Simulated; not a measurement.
Step 1 of the relaxation of H interstitial started at a bond centre in zinc-blende ZnS, charge −1: positions (Å) and forces (eV/Å). Computed with PBE, PAW (plane waves to 420 eV). 2×2×2 shifted k-points, no spin polarisation. The relaxation began from the geometry relaxed at the charge before, with small random moves. Other starts of this defect can end lower.

```
65
Lattice="10.8872 0.0000 0.0000 0.0000 0.0000 -10.8872 0.0000 10.8872 0.0000" Properties=species:S:1:pos:R:3:forces:R:3 pbc="T T T"
Zn    -0.2182     0.2403     0.1901    0.6463   -0.8975   -0.3713
Zn    -0.0081     2.7346    -2.7075    0.0287   -0.1782    0.0169
Zn     2.7039     2.7367    -0.0002   -0.1151   -0.1561    0.1097
Zn     2.8480     0.0134    -2.8408   -0.3612   -0.2413    0.1707
S      1.3527     4.0961    -1.3586    0.0163    0.0183   -0.0221
S      1.3666     1.3437    -4.1025   -0.0765    0.1882    0.2024
S      4.0508     1.3733    -1.3909    0.1957   -0.0280    0.2193
S      4.0862     4.0679    -4.0918    0.0519    0.0463   -0.0359
Zn    -0.0009     5.4503     0.0030   -0.0439    0.1239   -0.0025
Zn    -0.0466     8.0845    -2.8076    0.5343   -0.0033    0.0904
Zn     2.8051     8.0552    -0.0194   -0.0299    0.3977   -0.1502
Zn     2.7273     5.4291    -2.7358   -0.0221    0.1056   -0.0047
S      1.6955     9.1839    -1.7368    0.6934   -0.5233   -0.5095
S      1.3805     6.7420    -4.1448   -0.1461   -0.0570   -0.0933
S      4.1445     6.7370    -1.3842    0.1427   -0.1292    0.0000
S      4.1508     9.5124    -4.1537    0.1577   -0.0909   -0.1293
Zn    -0.0089     0.0028    -5.4373   -0.0160   -0.0772   -0.0300
Zn    -0.0197     2.7712    -8.1278    0.1921   -0.1503   -0.0857
Zn     2.7201     2.7223    -5.4413   -0.0534   -0.0105   -0.0861
Zn     2.7024     0.0092    -8.1580    0.0430   -0.0358   -0.0913
S      1.3680     4.0921    -6.8040    0.0736    0.0581    0.0320
S      1.3572     1.4002    -9.4594    0.1146    0.5697    0.2501
S      4.0742     1.3636    -6.8050    0.0884    0.0513   -0.0043
S      4.0811     4.0842    -9.5347   -0.0219    0.0243    0.0336
Zn    -0.0180     5.4189    -5.4734    0.1167    0.0780    0.0473
Zn     0.0001     8.1793    -8.1620   -0.1888    0.2114   -0.1131
Zn     2.7336     8.1574    -5.4656   -0.0771    0.0154    0.1385
Zn     2.7194     5.4432    -8.1766   -0.0676    0.0511   -0.0228
S      1.3592     9.5323    -6.8014   -0.0271   -0.0522    0.0334
S      1.3606     6.8534    -9.5389    0.0106   -0.3229    0.0855
S      4.0879     6.8016    -6.8166    0.0434   -0.0635   -0.0488
S      4.1053     9.5331    -9.5256   -0.3200   -0.1068   -0.0440
Zn     5.4313     0.0020     0.0036   -0.0112    0.0914   -0.1109
Zn     5.4392     2.7194    -2.7262    0.0604    0.0050    0.0330
Zn     8.1193     2.7626     0.0204    0.0319   -0.0180   -0.0821
Zn     8.1555     0.0071    -2.7140    0.1246    0.0205    0.1401
S      6.7983     4.0868    -1.3712   -0.0147    0.0612   -0.1017
S      6.8062     1.3583    -4.0848   -0.0036    0.0502    0.0000
S      9.4705     1.4354    -1.3304   -0.4517    0.3195   -0.4877
S      9.5301     4.0818    -4.0802   -0.0608    0.0375   -0.0215
Zn     5.4695     5.4160     0.0063    0.0001    0.0732   -0.0179
Zn     5.4593     8.1516    -2.7332   -0.1075    0.0552    0.0178
Zn     8.1615     8.1852     0.0023   -0.0861    0.0687    0.0771
Zn     8.1746     5.4482    -2.7203    0.0075    0.0045    0.0845
S      6.7898     9.5265    -1.3600   -0.0095    0.0592   -0.0636
S      6.8181     6.7995    -4.0883    0.0272   -0.0367   -0.0606
S      9.5212     6.8543    -1.3580   -0.0389   -0.4165    0.0337
S      9.5355     9.4962    -4.0651   -0.2089    0.3620   -0.1796
Zn     5.4635     0.0134    -5.4704    0.0139   -0.0384   -0.0409
Zn     5.4283     2.7373    -8.1614   -0.0602   -0.0781   -0.0011
Zn     8.1536     2.7361    -5.4273    0.0318   -0.0483   -0.0215
Zn     8.1233     0.0172    -8.1236    0.0495   -0.0958   -0.1109
S      6.7985     4.0844    -6.8089    0.0303    0.0144    0.0503
S      6.7812     1.3764    -9.5197   -0.0091    0.0150    0.0270
S      9.5179     1.3728    -6.7930   -0.0673    0.0182    0.0590
S      9.5149     4.1016    -9.5139   -0.0053    0.0585   -0.0288
Zn     5.4500     5.4448    -5.4461   -0.0482    0.0076    0.0127
Zn     5.4452     8.1667    -8.1710    0.0439    0.0353    0.0217
Zn     8.1736     8.1709    -5.4487   -0.0665    0.0247   -0.0297
Zn     8.1568     5.4583    -8.1546   -0.0203    0.0663   -0.0549
S      6.8000     9.5210    -6.8032   -0.0517   -0.0726    0.1235
S      6.8000     6.8128    -9.5268    0.0243   -0.1226   -0.0148
S      9.5223     6.8121    -6.8082    0.0228   -0.0527    0.0045
S      9.4291     9.5317    -9.4832    0.0041   -0.0239    0.4486
H      0.7625    10.1182    -0.7244   -0.7337    0.7400    0.7099
```

The cell's energy here lies 1.93 eV above the relaxed end, reached after 19 steps.
